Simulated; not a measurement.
Start from BaP$_{3}$ (space group C2/m, No. 12; a cell from a computed database, its experimental status unchecked).

```
CELL_PARAMETERS angstrom
      5.87829    -3.85981     0.00000
      5.87829     3.85981     0.00000
     -1.83429     0.00000     4.42988
ATOMIC_POSITIONS crystal
  Ba 0.82645 0.82645 0.68493
  Ba 0.17355 0.17355 0.31507
  P  0.59226 0.59226 0.98032
  P  0.40774 0.40774 0.01968
  P  0.18280 0.64986 0.29049
  P  0.81720 0.35014 0.70951
  P  0.35014 0.81720 0.70951
  P  0.64986 0.18280 0.29049
```

Cartesian axes are those of the cell as printed.

Level of theory: PBE (plane waves to 420 eV, PAW, scalar-relativistic without spin-orbit coupling), earlier PAW set.

Perturbation: the cell is scaled by 1.0133 in all directions, atoms relaxed at fixed cell.

Task: Predict the stress tensor and what it implies for the stiffness.

Result: Stress of the strained cell less that of the base (GPa, compression positive):
```
  -1.51    0.00    0.19
   0.00   -1.58    0.00
   0.19    0.00   -1.47
```

Then B = −ΔP/(ΔV/V₀) with ΔV/V₀ = 0.0404 gives secant stiffness values (nonlinear terms included at this strain): B (at held cell shape, above the free-shape value) ≈ 38 GPa.

As a check, the harmonic strain energy −½ V₀ Δσ:ε is 4.8 meV/atom; the computed energy rise is 5.0 meV/atom.

Stability against distortions was not tested.

The program is an electronic-structure code.
